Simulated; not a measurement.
Input:

```yaml
crystal:
  lattice:
    - [3.17930, 0.00000, 0.00000]
    - [-1.58965, 2.75336, 0.00000]
    - [0.00000, 0.00000, 5.27442]
  atoms:
    - { symbol: B, position: [0.66667, 0.33333, 0.50045] }
    - { symbol: B, position: [0.33333, 0.66667, 0.00045] }
    - { symbol: P, position: [0.66667, 0.33333, 0.87455] }
    - { symbol: P, position: [0.33333, 0.66667, 0.37455] }
```

Calculation: HSE06, rigid bands (plane waves, PAW, scalar-relativistic). Cell: cell and atoms relaxed with PBEsol.

**Question.** What conductivity effective mass do dilute electrons have at 300 K?

**Answer.** 0.41 (x), 0.41 (y), 0.24 (z) mₑ.

**Question.** Predict the hole conductivity mass (n e² τ/σ) at 300 K, by direction if it differs.

**Answer.** 0.37 (x), 0.37 (y), 0.56 (z) mₑ.

**Question.** And the band gap?

**Answer.** 1.65 eV at this level.

Rigid bands, one relaxation time for all states, no polarons. Spin-orbit coupling is left out; where it splits the top of the valence band it changes the hole mass and lowers the gap slightly. Geometry: cell and atoms relaxed with PBEsol.

BP (P6_3mc) is not the form stable at room temperature and pressure; it is a metastable, high-pressure, high- or low-temperature or hypothetical form.
